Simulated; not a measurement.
A structure of (MgS)9/(MgSe)1 wurtzite (10-10) superlattice on MgS (MgS and MgSe held in this type, which need not be the stable form) off equilibrium:

```
CELL_PARAMETERS angstrom
      4.05449     0.00000     0.00000
      0.00000     6.49278     0.00000
      0.00000     0.00000    35.42754
ATOMIC_POSITIONS crystal
  Mg 0.00000 0.00000 0.00000
  S  0.00000 0.37600 0.00000
  Mg 0.50000 0.50000 0.03304
  S  0.50000 0.87600 0.03304
  Mg 0.50000 0.00000 0.09911
  S  0.50000 0.37600 0.09911
  Mg 0.00000 0.50000 0.13215
  S  0.00000 0.87600 0.13215
  Mg 0.00000 0.00000 0.19822
  S  0.00000 0.37600 0.19822
  Mg 0.50000 0.50000 0.23126
  S  0.50000 0.87600 0.23126
  Mg 0.50000 0.00000 0.29733
  S  0.50000 0.37600 0.29733
  Mg 0.00000 0.50000 0.33037
  S  0.00000 0.87600 0.33037
  Mg 0.00000 0.00000 0.39645
  S  0.00000 0.37600 0.39645
  Mg 0.50000 0.50000 0.42948
  S  0.50000 0.87600 0.42948
  Mg 0.50000 0.00000 0.49556
  S  0.50000 0.37600 0.49556
  Mg 0.00000 0.50000 0.52859
  S  0.00000 0.87600 0.52859
  Mg 0.00000 0.00000 0.59467
  S  0.00000 0.37600 0.59467
  Mg 0.50000 0.50000 0.62770
  S  0.50000 0.87600 0.62770
  Mg 0.50000 0.00000 0.69378
  S  0.50000 0.37600 0.69378
  Mg 0.00000 0.50000 0.72682
  S  0.00000 0.87600 0.72682
  Mg 0.00000 0.00000 0.79289
  S  0.00000 0.37600 0.79289
  Mg 0.50000 0.50000 0.82593
  S  0.50000 0.87600 0.82593
  Mg 0.50000 0.00000 0.89496
  Se 0.50000 0.37600 0.89496
  Mg 0.00000 0.50000 0.93096
  Se 0.00000 0.87600 0.93096
```

These are PBE (plane waves to 420 eV, PAW) values and carry that method's errors. Scalar-relativistic, without spin–orbit coupling. Its k-point mesh 6×4×1, Fermi–Dirac width 0.01 eV.

Q: What forces act on the atoms (eV/Å, in the order given), and what is the pressure?

A: 
| atom | Fx | Fy | Fz |
|---|---|---|---|
| Mg1 | 0.000 | -0.036 | 0.197 |
| S2 | 0.000 | 0.236 | -0.333 |
| Mg3 | 0.000 | -0.187 | -0.031 |
| S4 | 0.000 | 0.156 | -0.032 |
| Mg5 | 0.000 | -0.155 | 0.007 |
| S6 | 0.000 | 0.164 | 0.007 |
| Mg7 | 0.000 | -0.167 | -0.002 |
| S8 | 0.000 | 0.164 | -0.004 |
| Mg9 | 0.000 | -0.163 | 0.001 |
| S10 | 0.000 | 0.164 | 0.001 |
| Mg11 | 0.000 | -0.164 | 0.000 |
| S12 | 0.000 | 0.164 | -0.001 |
| Mg13 | 0.000 | -0.164 | 0.000 |
| S14 | 0.000 | 0.164 | 0.000 |
| Mg15 | 0.000 | -0.164 | 0.000 |
| S16 | 0.000 | 0.164 | 0.000 |
| Mg17 | 0.000 | -0.164 | 0.000 |
| S18 | 0.000 | 0.164 | 0.000 |
| Mg19 | 0.000 | -0.164 | 0.000 |
| S20 | 0.000 | 0.164 | 0.000 |
| Mg21 | 0.000 | -0.164 | 0.000 |
| S22 | 0.000 | 0.164 | 0.000 |
| Mg23 | 0.000 | -0.164 | 0.000 |
| S24 | 0.000 | 0.164 | 0.000 |
| Mg25 | 0.000 | -0.164 | 0.000 |
| S26 | 0.000 | 0.164 | 0.001 |
| Mg27 | 0.000 | -0.163 | -0.001 |
| S28 | 0.000 | 0.164 | -0.001 |
| Mg29 | 0.000 | -0.167 | 0.002 |
| S30 | 0.000 | 0.164 | 0.004 |
| Mg31 | 0.000 | -0.155 | -0.007 |
| S32 | 0.000 | 0.164 | -0.007 |
| Mg33 | 0.000 | -0.187 | 0.031 |
| S34 | 0.000 | 0.156 | 0.032 |
| Mg35 | 0.000 | -0.036 | -0.197 |
| S36 | 0.000 | 0.236 | 0.333 |
| Mg37 | 0.000 | -0.701 | -0.593 |
| Se38 | 0.000 | 0.527 | -0.167 |
| Mg39 | 0.000 | -0.701 | 0.593 |
| Se40 | 0.000 | 0.527 | 0.167 |

Pressure: 0.45 GPa.
